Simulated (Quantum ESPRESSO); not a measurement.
## Worked example: self-consistent single point of Nb6AlGe (Pm-3, 8 atoms in the cell) in Quantum ESPRESSO

Computed with LDA (PW92), PseudoDojo standard norm-conserving (LDA) pseudopotentials (plane waves; Quantum ESPRESSO).

The input file:

```fortran
&CONTROL
  calculation = 'scf'
  prefix = 'nb6alge'
  outdir = './out'
  pseudo_dir = './'
  tprnfor = .true.
  tstress = .true.
/
&SYSTEM
  ibrav = 0
  nat = 8
  ntyp = 3
  ecutwfc = 85
  occupations = 'smearing'
  smearing = 'fd'
  degauss = 0.0073499
/
&ELECTRONS
  conv_thr = 1.0d-9
  mixing_beta = 0.3
/
ATOMIC_SPECIES
Al    26.9815  Al.upf
Nb    92.9064  Nb.upf
Ge    72.6300  Ge.upf
ATOMIC_POSITIONS {alat}
Al    0.50000000    0.50000000    0.50000000
Nb    0.00000000    0.50000000    0.74995000
Nb    0.00000000    0.50000000    0.25005000
Nb    0.74995000    0.00000000    0.50000000
Nb    0.25005000    0.00000000    0.50000000
Nb    0.50000000    0.74995000    0.00000000
Nb    0.50000000    0.25005000    0.00000000
Ge    0.00000000    0.00000000    0.00000000
K_POINTS {automatic}
5 5 5  0 0 0
CELL_PARAMETERS {angstrom}
   5.21768100     0.00000000     0.00000000
   0.00000000     5.21768100     0.00000000
   0.00000000     0.00000000     5.21768100
```

Log, with long lists cut:

```
     Message from routine setup:
     using ibrav=0 with symmetry is DISCOURAGED, use correct ibrav instead
     G-vector sticks info
     --------------------
     sticks:   dense  smooth     PW     G-vecs:    dense   smooth      PW
     Sum        2617    2617    725               101505   101505   14531

     bravais-lattice index     =            0
     lattice parameter (alat)  =       9.8600  a.u.
     unit-cell volume          =     958.5818 (a.u.)^3
     number of atoms/cell      =            8
     number of atomic types    =            3
     number of electrons       =        95.00
     number of Kohn-Sham states=           58
     kinetic-energy cutoff     =      85.0000  Ry
     charge density cutoff     =     340.0000  Ry
     scf convergence threshold =      1.0E-09
     mixing beta               =       0.3000
     number of iterations used =            8  plain     mixing
     Exchange-correlation= SLA  PW   NOGX NOGC
                           (   1   4   0   0   0   0   0)

     crystal axes: (cart. coord. in units of alat)
               a(1) = (   1.000000   0.000000   0.000000 )
               a(2) = (   0.000000   1.000000   0.000000 )
               a(3) = (   0.000000   0.000000   1.000000 )

     reciprocal axes: (cart. coord. in units 2 pi/alat)
               b(1) = (  1.000000  0.000000  0.000000 )
               b(2) = (  0.000000  1.000000  0.000000 )
               b(3) = (  0.000000  0.000000  1.000000 )

     ./Al.upf
     Pseudo is Norm-conserving + core correction, Zval =  3.0
     Using radial grid of 1854 points,  6 beta functions with:

     ./Nb.upf
     Pseudo is Norm-conserving + core correction, Zval = 13.0
     Using radial grid of 1640 points,  6 beta functions with:

     ./Ge.upf
     Pseudo is Norm-conserving + core correction, Zval = 14.0
     Using radial grid of 1524 points,  6 beta functions with:

     atomic species   valence    mass     pseudopotential
     Al                3.00    26.98150     Al( 1.00)
     Nb               13.00    92.90640     Nb( 1.00)
     Ge               14.00    72.63000     Ge( 1.00)

     24 Sym. Ops., with inversion, found

   Cartesian axes

     site n.     atom                  positions (alat units)
         1        Al     tau(   1) = (   0.5000000   0.5000000   0.5000000  )
         2        Nb     tau(   2) = (   0.0000000   0.5000000   0.7499500  )
         3        Nb     tau(   3) = (   0.0000000   0.5000000   0.2500500  )
         4        Nb     tau(   4) = (   0.7499500   0.0000000   0.5000000  )
         5        Nb     tau(   5) = (   0.2500500   0.0000000   0.5000000  )
         6        Nb     tau(   6) = (   0.5000000   0.7499500   0.0000000  )
         7        Nb     tau(   7) = (   0.5000000   0.2500500   0.0000000  )
         8        Ge     tau(   8) = (   0.0000000   0.0000000   0.0000000  )

     number of k points=    11  Fermi-Dirac smearing, width (Ry)=  0.0073
                       cart. coord. in units 2pi/alat
        k(    1) = (   0.0000000   0.0000000   0.0000000), wk =   0.0160000
        k(    2) = (   0.0000000   0.0000000   0.2000000), wk =   0.0960000
        k(    3) = (   0.0000000   0.0000000   0.4000000), wk =   0.0960000
   [... 8 lines left out ...]

     Dense  grid:   101505 G-vectors     FFT dimensions: (  60,  60,  60)

     Initial potential from superposition of free atoms

     starting charge      94.9861, renormalised to      95.0000

     Self-consistent Calculation

     iteration #  1     ecut=    85.00 Ry     beta= 0.30
     Davidson diagonalization with overlap
     ethr =  1.00E-02,  avg # of iterations =  2.0

     Threshold (ethr) on eigenvalues was too large:
     Diagonalizing with lowered threshold

     Davidson diagonalization with overlap
     ethr =  6.24E-04,  avg # of iterations =  4.7

     total energy              =    -931.48324074 Ry
     estimated scf accuracy    <       0.67502004 Ry

     iteration #  2     ecut=    85.00 Ry     beta= 0.30
     Davidson diagonalization with overlap
     ethr =  7.11E-04,  avg # of iterations =  2.0

     total energy              =    -931.46438543 Ry
     estimated scf accuracy    <       0.14959239 Ry

     iteration #  3     ecut=    85.00 Ry     beta= 0.30
     Davidson diagonalization with overlap
     ethr =  1.57E-04,  avg # of iterations =  2.9

     total energy              =    -931.48521122 Ry
     estimated scf accuracy    <       0.01750248 Ry

   [... 7 blocks of this kind left out ...]

     iteration # 11     ecut=    85.00 Ry     beta= 0.30
     Davidson diagonalization with overlap
     ethr =  3.45E-11,  avg # of iterations =  5.4

     total energy              =    -931.48648187 Ry
     estimated scf accuracy    <       0.00000010 Ry

     iteration # 12     ecut=    85.00 Ry     beta= 0.30
     Davidson diagonalization with overlap
     ethr =  3.45E-11,  avg # of iterations =  3.8

     End of self-consistent calculation

          k = 0.0000 0.0000 0.0000 ( 12797 PWs)   bands (ev):

   -38.5192 -38.4335 -38.4335 -38.1793 -38.1793 -38.1793 -15.5799 -15.5799
   -15.4114 -14.7837 -14.7837 -14.7837 -14.3835 -14.3835 -14.3835 -14.3506
   -14.3506 -14.3506 -14.2413 -14.2413 -14.2413 -13.5964 -13.5964 -13.5964
    -8.2425  -8.2425  -8.2295  -8.2295  -8.2295   6.5022   9.6520  12.3092
    12.3092  12.3092  13.0306  13.0306  13.0663  13.0663  13.0663  13.5857
    14.3920  14.3920  14.3920  14.6559  15.3686  15.3686  15.3686  15.8889
    15.8889  18.0274  18.5443  18.5443  18.5443  19.5726  19.5726  19.5784
    19.5784  19.8449

          k = 0.0000 0.0000 0.2000 ( 12717 PWs)   bands (ev):

   -38.5063 -38.4397 -38.4148 -38.2064 -38.1793 -38.1793 -15.5736 -15.5204
   -15.3195 -14.7825 -14.7751 -14.7376 -14.4350 -14.4103 -14.3884 -14.3731
   -14.3083 -14.3057 -14.2576 -14.2520 -14.2435 -13.7978 -13.5969 -13.5969
    -8.2427  -8.2418  -8.2311  -8.2296  -8.2295   6.6334   9.6579  12.1459
    12.3559  12.4568  12.7043  13.0293  13.1773  13.2047  13.6508  13.8767
    14.0862  14.2224  14.3298  14.7544  15.3475  15.4606  15.5441  15.9614
    16.0359  17.9453  18.3502  18.3554  18.4804  19.1253  19.2596  19.2666
    19.4897  19.5027

   [... 9 blocks of this kind left out ...]

     the Fermi energy is    15.9219 ev

!    total energy              =    -931.48648189 Ry
     estimated scf accuracy    <          2.0E-10 Ry
     smearing contrib. (-TS)   =      -0.02667103 Ry
     internal energy E=F+TS    =    -931.45981086 Ry

     The total energy is F=E-TS. E is the sum of the following terms:
     one-electron contribution =    -206.31512250 Ry
     hartree contribution      =     157.26393915 Ry
     xc contribution           =    -201.43530093 Ry
     ewald contribution        =    -680.97332657 Ry

     convergence has been achieved in  12 iterations

     Forces acting on atoms (cartesian axes, Ry/au):

     atom    1 type  1   force =     0.00000000    0.00000000    0.00000000
     atom    2 type  2   force =     0.00000000    0.00000000    0.00007658
     atom    3 type  2   force =     0.00000000    0.00000000   -0.00007658
     atom    4 type  2   force =     0.00007658    0.00000000   -0.00000000
     atom    5 type  2   force =    -0.00007658    0.00000000    0.00000000
     atom    6 type  2   force =     0.00000000    0.00007658    0.00000000
     atom    7 type  2   force =     0.00000000   -0.00007658   -0.00000000
     atom    8 type  3   force =     0.00000000    0.00000000    0.00000000

     Total force =     0.000188     Total SCF correction =     0.000002

          total   stress  (Ry/bohr**3)                   (kbar)     P=     -118.57
  -0.00080603   0.00000000   0.00000000         -118.57        0.00        0.00
   0.00000000  -0.00080603   0.00000000            0.00     -118.57        0.00
   0.00000000   0.00000000  -0.00080603            0.00        0.00     -118.57

   JOB DONE.
```

The run converged in 12 iterations.

The starting cell comes from a database of computed structures (which also holds hypothetical and non-ambient phases and stackings), without a prior relaxation at this level. Its lattice was rescaled by a random factor within 2.5 % of one. Spin polarisation is off. With a pressure of about -12 GPa the cell is away from its equilibrium volume at this level.

Cost on one core of a shared machine: roughly 3 min.
